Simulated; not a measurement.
Starting geometry of a relaxation of a model of amorphous germanium (Ge$_{40}$), as a machine-learned potential (CHGNet) and a short ab initio anneal left it, thermal displacements included (the thermostat lags, so the frame can be far hotter than the set 300 K). It is a model cell: composition and starting density were chosen by hand, and all elements were melted together.

```yaml
crystal:
  lattice:
    - [9.78578, 0.00000, 0.00000]
    - [0.00000, 9.78578, 0.00000]
    - [0.00000, 0.00000, 9.78578]
  atoms:
    - { symbol: Ge, position: [0.69743, 0.11156, 0.33601] }
    - { symbol: Ge, position: [0.27269, 0.82233, 0.10912] }
    - { symbol: Ge, position: [0.44326, 0.97978, 0.98931] }
    - { symbol: Ge, position: [0.99125, 0.46225, 0.52870] }
    - { symbol: Ge, position: [0.12959, 0.02440, 0.99272] }
    - { symbol: Ge, position: [0.57338, 0.37685, 0.43094] }
    - { symbol: Ge, position: [0.45354, 0.86532, 0.32677] }
    - { symbol: Ge, position: [0.70564, 0.69451, 0.57284] }
    - { symbol: Ge, position: [0.32882, 0.60966, 0.27708] }
    - { symbol: Ge, position: [0.77626, 0.92617, 0.72952] }
    - { symbol: Ge, position: [0.10417, 0.64991, 0.00485] }
    - { symbol: Ge, position: [0.88803, 0.86515, 0.03180] }
    - { symbol: Ge, position: [0.67814, 0.93656, 0.13461] }
    - { symbol: Ge, position: [0.28492, 0.42423, 0.03037] }
    - { symbol: Ge, position: [0.99396, 0.38227, 0.25840] }
    - { symbol: Ge, position: [0.97792, 0.38314, 0.90339] }
    - { symbol: Ge, position: [0.30647, 0.77965, 0.74486] }
    - { symbol: Ge, position: [0.06308, 0.66593, 0.68046] }
    - { symbol: Ge, position: [0.27181, 0.34234, 0.58165] }
    - { symbol: Ge, position: [0.51015, 0.26002, 0.08531] }
    - { symbol: Ge, position: [0.81773, 0.24062, 0.12239] }
    - { symbol: Ge, position: [0.21920, 0.05940, 0.65091] }
    - { symbol: Ge, position: [0.75730, 0.64183, 0.95361] }
    - { symbol: Ge, position: [0.66056, 0.23654, 0.64928] }
    - { symbol: Ge, position: [0.50354, 0.59632, 0.10242] }
    - { symbol: Ge, position: [0.73690, 0.74742, 0.33045] }
    - { symbol: Ge, position: [0.39650, 0.19108, 0.79292] }
    - { symbol: Ge, position: [0.32375, 0.52450, 0.75212] }
    - { symbol: Ge, position: [0.02090, 0.22611, 0.68882] }
    - { symbol: Ge, position: [0.27752, 0.33450, 0.29909] }
    - { symbol: Ge, position: [0.45856, 0.70458, 0.52488] }
    - { symbol: Ge, position: [0.02542, 0.64884, 0.26983] }
    - { symbol: Ge, position: [0.39150, 0.13653, 0.43775] }
    - { symbol: Ge, position: [0.75801, 0.13462, 0.88362] }
    - { symbol: Ge, position: [0.76687, 0.48058, 0.74088] }
    - { symbol: Ge, position: [0.01152, 0.85863, 0.41908] }
    - { symbol: Ge, position: [0.84620, 0.09646, 0.52371] }
    - { symbol: Ge, position: [0.69963, 0.47651, 0.20626] }
    - { symbol: Ge, position: [0.10622, 0.11853, 0.23825] }
    - { symbol: Ge, position: [0.55511, 0.79697, 0.83510] }
```

All values below come from PBE, scalar-relativistic without spin-orbit coupling (plane waves to 420 eV, PAW). Sampling: one k-point at (1/4, 1/4, 1/4); Fermi-Dirac width 0.05 eV; no spin polarisation. The cell may change its shape at fixed volume.

Bonds are counted up to Ge-Ge 2.85 Å.

Question: What does the relaxation do?

Answer: The energy falls by 226 meV/atom in 35 steps, and the largest force component goes from 1.56 to 0.027 eV/Å. Self-consistency was reached. Stress components of up to 2.3 GPa stay. Mean coordination at one set of cut-offs (metal atoms count anions alone where O, N, F or Cl are present): Ge 3.20 to 4.00. A later run seeded with moments lost them.

Question: Which 12 atoms move most, and how (Å, apart from the cell's own change and a common shift)?

Answer: 
```json
[
 {"atom": "Ge31", "dx": "0.05", "dy": "0.06", "dz": "1.80"},
 {"atom": "Ge19", "dx": "0.32", "dy": "1.28", "dz": "-1.05"},
 {"atom": "Ge30", "dx": "-0.50", "dy": "-1.15", "dz": "-0.66"},
 {"atom": "Ge5", "dx": "-1.11", "dy": "-0.42", "dz": "-0.69"},
 {"atom": "Ge15", "dx": "0.91", "dy": "0.38", "dz": "0.95"},
 {"atom": "Ge21", "dx": "0.87", "dy": "0.52", "dz": "0.79"},
 {"atom": "Ge12", "dx": "-0.37", "dy": "-0.64", "dz": "-0.97"},
 {"atom": "Ge9", "dx": "0.08", "dy": "0.95", "dz": "0.67"},
 {"atom": "Ge34", "dx": "0.22", "dy": "0.41", "dz": "1.05"},
 {"atom": "Ge3", "dx": "0.23", "dy": "-0.17", "dz": "1.09"},
 {"atom": "Ge18", "dx": "-0.06", "dy": "0.85", "dz": "-0.73"},
 {"atom": "Ge36", "dx": "0.77", "dy": "-0.24", "dz": "-0.77"}
]
```
